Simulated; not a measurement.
**A computed series for MgH2: point defects**

Take a 12-atom supercell of MgH2 in the rutile structure (space group P4_2/mnm, No. 136; a = 4.517 Å, c = 3.013 Å) at its relaxed geometry as the base.

One neutral defect a cell, atoms relaxed at fixed cell.

Calculations: Kohn–Sham DFT with the PBE functional, run with PAW and 420 eV plane waves, without spin-orbit coupling.

```json
[
 {"case": "perfect supercell", "pressure": "0.0 GPa", "largest displacement of a host atom from its site in the perfect cell": "–"},
 {"case": "Li interstitial (started 1.64 Å from the nearest host atom)", "pressure": "4.0 GPa", "largest displacement of a host atom from its site in the perfect cell": "0.34 Å"},
 {"case": "Zr on a Mg site, symmetric start", "pressure": "3.0 GPa", "largest displacement of a host atom from its site in the perfect cell": "0.07 Å"},
 {"case": "Mg on a H site (antisite), symmetric start", "pressure": "12.2 GPa", "largest displacement of a host atom from its site in the perfect cell": "0.95 Å"}
]
```

The magnetic state is the one reached from the starting moments; the real material's order can differ, and small cells can't hold many antiferromagnetic ones. The cell is small, so the values are those of an ordered compound at a high defect concentration; dilute-limit values will differ. The mesh was chosen for an insulator and is coarse for the gapless case. Defects with a symmetric start kept the site's symmetry and may sit on a saddle; the others started slightly shaken. Starting moments died away, wholly or in part, for Li interstitial (started 1.64 Å from the nearest host atom) and Mg on a H site (antisite); another magnetic solution may exist.
